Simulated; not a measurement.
Reference: Si (Fd-3m), r2SCAN with spin-orbit coupling, rigid bands (plane waves, PAW); axes and stresses refer to this cell.

```
Si
1.0
    0.00000     2.71683     2.71683
    2.71683     0.00000     2.71683
    2.71683     2.71683     0.00000
Si
2
Direct
  0.00000   0.00000   0.00000
  0.25000   0.25000   0.25000
```

hole conductivity mass: 0.35 mₑ
Seebeck coefficient, n-type 1e19 cm⁻³: -308 μV/K
band gap: 0.75 eV

Problem. Change: biaxial stress in (001) of -1.8 GPa (compression positive). What happens to hole conductivity mass, Seebeck coefficient, n-type 1e19 cm⁻³, band gap?

Solution. hole conductivity mass falls to 0.32 mₑ; Seebeck coefficient, n-type 1e19 cm⁻³ drops in size to -221 μV/K; band gap shrinks to 0.56 eV.

Problem. Change: biaxial stress in (001) of 3.6 GPa (compression positive). What happens to hole conductivity mass, Seebeck coefficient, n-type 1e19 cm⁻³, band gap?

Solution. hole conductivity mass falls to 0.28 mₑ; Seebeck coefficient, n-type 1e19 cm⁻³ shrinks in size to -273 μV/K; band gap drops to 0.49 eV.

Problem. Change: biaxial stress in (111) of -3.6 GPa (compression positive). What happens to hole conductivity mass, Seebeck coefficient, n-type 1e19 cm⁻³, band gap?

Solution. hole conductivity mass decreases to 0.27 mₑ; Seebeck coefficient, n-type 1e19 cm⁻³ rises in size to -334 μV/K; band gap decreases to 0.63 eV.

Problem. Change: biaxial stress in (111) of 3.6 GPa (compression positive). What happens to hole conductivity mass, Seebeck coefficient, n-type 1e19 cm⁻³, band gap?

Solution. hole conductivity mass shrinks to 0.32 mₑ; Seebeck coefficient, n-type 1e19 cm⁻³ goes up in size to -334 μV/K; band gap decreases to 0.59 eV.

Problem. Change: uniaxial stress along [001] of -9 GPa (compression positive). What happens to hole conductivity mass, Seebeck coefficient, n-type 1e19 cm⁻³, band gap?

Solution. hole conductivity mass decreases to 0.25 mₑ; Seebeck coefficient, n-type 1e19 cm⁻³ shrinks in size to -275 μV/K; band gap falls to 0.32 eV.

Problem. Change: uniaxial stress along [111] of 1.8 GPa (compression positive). What happens to hole conductivity mass, Seebeck coefficient, n-type 1e19 cm⁻³, band gap?

Solution. hole conductivity mass shrinks to 0.29 mₑ; Seebeck coefficient, n-type 1e19 cm⁻³ moves little, to -316 μV/K; band gap shrinks to 0.66 eV.

Masses are for dilute carriers at 300 K, harmonic means over directions unless an axis is named. Seebeck coefficients are for the stated density at 300 K, with one relaxation time for all states and whether or not that doping can be reached. Stresses and pressures are the targets of the relaxation.  The structure type is held under load, also where the real crystal would transform.
